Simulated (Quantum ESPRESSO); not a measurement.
## Short convergence ladders for the (111) slab of Li2Se (cut from a parent of space group no. 225; 6 atoms in the cell)

```
CELL_PARAMETERS angstrom
      4.22143     0.00000     0.00000
     -2.11071     3.65586     0.00000
      0.00000     0.00000    19.17019
ATOMIC_POSITIONS crystal
  Li 0.33333 0.66667 0.36515
  Li 0.66667 0.33333 0.45505
  Li 0.00000 0.00000 0.54495
  Li 0.33333 0.66667 0.63485
  Se 0.00000 0.00000 0.41010
  Se 0.66667 0.33333 0.58990
```

Base method: LDA (PZ), GBRV 1.5 ultrasoft (LDA) pseudopotentials (plane waves; Quantum ESPRESSO 7.5).

Base settings: ecutwfc = 40 Ry; ecutrho = 200 Ry; occupations = smearing; smearing = fermi-dirac; degauss = 0.000734986 Ry; potentials = {Li: li_lda_v1.4.uspp.F.UPF, Se: se_lda_v1.uspp.F.UPF}; K_POINTS = automatic 3 3 1 0 0 0; conv_thr = 1e-11 Ry; mixing_beta = 0.2.

The count of work is k-points × plane waves × bands × iterations; it is no time. Core times come from one kind of shared machine, to one figure; runs under 30 s give none.

**The vacuum**

The mesh stays at the base's, so the ladder's end is converged at best in this setting alone.

Only quantities that move along the ladder and can be compared are tabulated; the gap is left out on so coarse a mesh.

```tsv
vacuum between outermost atoms (Å)	free energy less the last step's (meV/atom)	largest difference of a force vector from the last step's (eV/Å)	count of work / last	core time / last (rough)
3.0	16.81	0.199	0.18	–
5.0	3.15	0.018	0.24	–
7.0	0.54	0.004	0.39	–
10.0	0.02	0.000	0.39	0.4
14.0	0.00	0.000	0.47	0.5
30.0	0.00	0.000	1.0	1
```

Smallest vacuum between outermost atoms (Å) that holds the free energy within 1 meV/atom of the last step, with all finer ones: 7.0, at 0.39 of the last step's count of work; the step before is off by 3.1 meV/atom.

Smallest vacuum between outermost atoms (Å) that holds the forces within 0.02 eV/Å of the last step, with all finer ones: 5.0, at 0.24 of the last step's count of work; the step before is off by 0.20 eV/Å.

**The k-point mesh**

Only quantities that move along the ladder and can be compared are tabulated.

| K_POINTS | free energy less the last step's (meV/atom) | largest difference of a force vector from the last step's (eV/Å) | count of work / last | core time / last (rough) |
|---|---|---|---|---|
| automatic 2 2 1 0 0 0 | 120.32 | 0.093 | 0.051 | 0.2 |
| automatic 3 3 1 0 0 0 | 14.74 | 0.022 | 0.073 | 0.2 |
| automatic 5 5 1 0 0 0 | 0.49 | 0.001 | 0.13 | 0.2 |
| automatic 7 7 1 0 0 0 | 0.02 | 0.000 | 0.17 | 0.3 |
| automatic 9 9 1 0 0 0 | 0.00 | 0.000 | 0.32 | 0.4 |
| automatic 12 12 1 0 0 0 | 0.00 | 0.000 | 0.64 | 0.6 |
| automatic 17 17 1 0 0 0 | 0.00 | 0.000 | 1.0 | 1 |

Coarsest K_POINTS that holds the forces within 0.01 eV/Å of the last step, with all finer ones: automatic 5 5 1 0 0 0, at 0.13 of the last step's count of work and about 0.2 of the last step's time; the step before is off by 0.022 eV/Å.

Coarsest K_POINTS that holds the free energy within 1 meV/atom of the last step, with all finer ones: automatic 5 5 1 0 0 0, at 0.13 of the last step's count of work and about 0.2 of the last step's time; the step before is off by 15 meV/atom.

**The plane-wave cutoff**

Moved along: ecutrho.

The mesh stays at the base's, so the ladder's end is converged at best in this setting alone.

Only quantities that move along the ladder and can be compared are tabulated; the gap is left out on so coarse a mesh.

```csv
ecutwfc,free energy less the last step's (meV/atom),largest difference of a force vector from the last step's (eV/Å),count of work / last,core time / last (rough)
20 Ry,443.12,0.016,0.12,–
24 Ry,100.15,0.003,0.16,–
28 Ry,20.24,0.000,0.17,–
40 Ry,0.98,0.000,0.34,0.4
48 Ry,0.63,0.000,0.44,0.4
80 Ry,0.00,0.000,1.0,1
```

Coarsest ecutwfc that holds the free energy within 2 meV/atom of the last step, with all finer ones: 40 Ry, at 0.34 of the last step's count of work and about 0.4 of the last step's time; the step before is off by 20 meV/atom.

Coarsest ecutwfc that holds the forces within 0.005 eV/Å of the last step, with all finer ones: 24 Ry, at 0.16 of the last step's count of work; the step before is off by 0.016 eV/Å.

On the base run: the starting cell has typed, rounded lattice constants, without a prior relaxation at this level. The slab is cut from that crystal, and its faces are unrelaxed. Its lattice was rescaled by up to half a per cent. Spin polarisation is off, though cut faces can carry moments; a gap of a slab can lie between surface states.
